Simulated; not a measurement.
Run on Na (P6_3/mmc, 4 atoms in the cell): zone-centre phonon calculation.

Computed with LDA (PW92), PAW files made with PBE (plane waves).

```yaml
crystal:
  lattice:
    - [4.61321, 0.00000, 0.00000]
    - [-2.30660, 3.99516, 0.00000]
    - [0.00000, 0.00000, 8.66013]
  atoms:
    - { symbol: Na, position: [0.66667, 0.33333, 0.75000] }
    - { symbol: Na, position: [0.33333, 0.66667, 0.25000] }
    - { symbol: Na, position: [0.00000, 0.00000, 0.00000] }
    - { symbol: Na, position: [0.00000, 0.00000, 0.50000] }
```

Reference input (self-consistent single point, DFT, PBE, plane waves, PAW files): kpoints.mp_grid.grid = 6 6 3; hamiltonian.xc = pbe; hamiltonian.pseudopotentials = {kind: paw} (the program's default PAW files); scf.occupations.method = fermi_dirac; scf.occupations.width = 0.1 eV. This run's input differs from it in these lines:

Input:
```diff
@@ -14,3 +14,3 @@
 hamiltonian:
-  xc: pbe
+  xc: lda
   pseudopotentials: { paw: { folder: ./paw }, kind: paw }
@@ -18,6 +18,4 @@
   occupations: { method: fermi_dirac, width: 0.1 }
-output:
-  forces: true
-  eigenvalues: true
-  stress: true
+phonons:
+  method: dfpt
```

Output, abridged:

```
SCF iter   1: F=—  HF=-5866.042951 eV  |F-HF|=—  |Δ(HF+E_count)|=         —  Δρ=8.71e-3  dr2=9.65e-2  ethr=3.10e-3  ⟨swp⟩=6.6  Hψ=7392  notcnv=0  defer=4
all-band conjugate gradients solve this SCF's bands
automatic band count: the SCF goes on with 26 bands, as 22 were too few: they end inside the smearing window of the response
preconditioner: auto → Kerker (q_TF=auto, 2.129 Å⁻¹)
   [... lines left out ...]
SCF iter   9: F=—  HF=-5865.991801 eV  |F-HF|=—  |Δ(HF+E_count)|=   1.13e-8  Δρ=9.43e-7  dr2=3.27e-9  ethr=1.23e-10  ⟨swp⟩=2.0  Hψ=936  notcnv=0  defer=13
SCF iter  10: F=—  HF=-5865.991801 eV  |F-HF|=—  |Δ(HF+E_count)|=  5.81e-10  Δρ=2.86e-7  dr2=2.57e-10  ethr=9.10e-12  ⟨swp⟩=2.0  Hψ=937  notcnv=0  defer=13
SCF iter  11: F=—  HF=-5865.991801 eV  |F-HF|=—  |Δ(HF+E_count)|=  6.00e-11  Δρ=1.08e-7  dr2=2.05e-11  ethr=1.00e-12  ⟨swp⟩=2.7  Hψ=1170  notcnv=0  defer=13
SCF iter  12: F=-5865.991801 eV  HF=-5865.991801 eV  |F-HF|=4.55e-12  |Δ(HF+E_count)|=  1.82e-12  Δρ=2.07e-8  dr2=6.01e-13  ethr=1.00e-12  ⟨swp⟩=9.1  Hψ=3651  notcnv=0
SCF 1 converged in 12 iterations: F = -5865.991801 eV  dr2 = 6.01e-13
DFPT response loops at Γ: preconditioner auto → Kerker (q_TF=auto, 2.129 Å⁻¹) (partly filled bands, converged f_vac=0.000) …
Free energy (F): -5865.991801 eV
Internal energy: -5865.935798 eV  (E = F + TS)
E sigma→0 (E₀):  -5865.963799 eV
Entropy (-TS):   -0.056003 eV (-14.001 meV/atom)
Fermi energy:    1.235023 eV
--- Phonons (Γ-DFPT): 4 representative perturbations + reference, on 34 of 108 k-points (Σ response iterations 13) ---
  k mesh reduced under 2 symmetry operations, with k and −k counted as one. Each operation leaves every solved perturbation unchanged …
  ASR residual: 8.636e-5 → 0.000e0 eV/Å²; symmetrization residual: 2.162e-6 eV/Å²
  ASR residual per site (eV/Å²): 8.64e-5 8.64e-5 3.37e-5 3.37e-5
  Γ frequencies (cm⁻¹): 0.00 0.00 0.00 77.25 77.25 82.86 82.86 89.45 98.63 111.81 111.81 137.98
  non-analytic LO–TO correction: not included (Born effective charges unavailable; polar crystals: no LO–TO splitting at Γ)
```

The run converged in 12 iterations. 

Summary of the result:
| Property | Value |
|---|---|
| Free energy E − TS (on the zero of these files) | -5865.9918 eV |
| Fermi level (on the code's own zero) | 1.24 eV |
| Zone-centre frequencies (cm⁻¹; negative means imaginary) | 0, 0, 0, 77, 77, 83, 83, 89, 99, 112, 112, 138 |

This hexagonal cell isn't sodium's ambient phase, which is body-centred cubic, so the frequencies aren't those of ordinary sodium. It comes from a database of computed structures, without a prior relaxation at this level.

Cost on one core of a shared machine: roughly 30 s.
